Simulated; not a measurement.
For tetragonal perovskite PbTiO₃, PBEsol-D3(BJ) (plane waves, PAW) gives:

```
Property                  Result
------------------  ------------
lattice constant a       3.873 Å
c axis length            4.024 Å
bulk modulus             105 GPa
cohesive energy     6.50 eV/atom
```

Q: What does r²SCAN (plane waves, PAW) give for the same quantities?

A: 
- lattice constant a: 3.843 Å (falls by 0.8 %)
- lattice parameter c: 4.484 Å (grows by 11 %)
- bulk modulus: 41.7 GPa (falls by 60 %)
- cohesive energy: 5.75 eV/atom (shrinks by 0.75 eV/atom)

For comparison: lattice constant a 3.88 Å (measured, 0 K, extrapolated to 0 K; as tabulated in Zhang et al. (2017), arXiv:1702.04817); lattice parameter c 4.155 Å (measured, 0 K, extrapolated to 0 K; as tabulated in Zhang et al. (2017), arXiv:1702.04817).

Changes are worked out from the printed values.

Unless a cell is named, each level is at its own relaxed cell (PBEsol-D3(BJ) 12.07, r²SCAN 13.24 Å³/atom).

Levels without +SOC leave out spin–orbit coupling, which shifts energies and cells of such heavy elements.

The program's density-functional and Hartree–Fock values are scalar-relativistic unless marked +SOC, with PAW data made under PBE.
